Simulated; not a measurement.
Consider a zigzag WS2 nanoribbon, N = 4, bare edges.

These are PBE (plane waves to 420 eV, PAW) values and carry that method's errors. Mesh 1×1×20. Collinear spin, started with opposed moments, and moments remain. One-dimensional cell, images about 11 Å apart. An idealised model, cut from the flat sheet. It keeps the symmetry and period of its start, so it need not be a minimum against all distortions. Values not marked SOC lack spin–orbit coupling. Fermi–Dirac width 0.05 eV. The two edges differ, and the field of the images 11 Å away isn't corrected.

Question: What do the calculations give?

Answer: 
```
Item                                                                          Result
--------------------------------------------------------------  --------------------
period along the axis (12 atoms)                                             3.136 Å
largest distance between nuclei across the axis                               9.25 Å
edge energy against the flat WS2 sheet, per length of one edge           +0.746 eV/Å
net spin moment                                                     0.65 μB a period
PBE gap                                                         none (under 0.01 eV)
```
